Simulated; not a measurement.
Band gap of antifluorite Na2O at several levels of theory

No measured value is used here.

```
level (code)                       value (eV)
-----------------------------  --------------
LDA                             1.89
PBE                             1.98
r²SCAN                          2.51
B3LYP (VWN-RPA form)               ?
Hartree–Fock          11.09 (direct)
```

Q: Complete the blanks.

A: 
- B3LYP (VWN-RPA form), value (eV): 3.81 (direct)

Computed values are for a static lattice.  Values are at the measured cell. Cutoffs and k meshes differ between the levels. The program's density-functional and Hartree–Fock values are scalar-relativistic unless marked +SOC, with PAW data made under PBE.
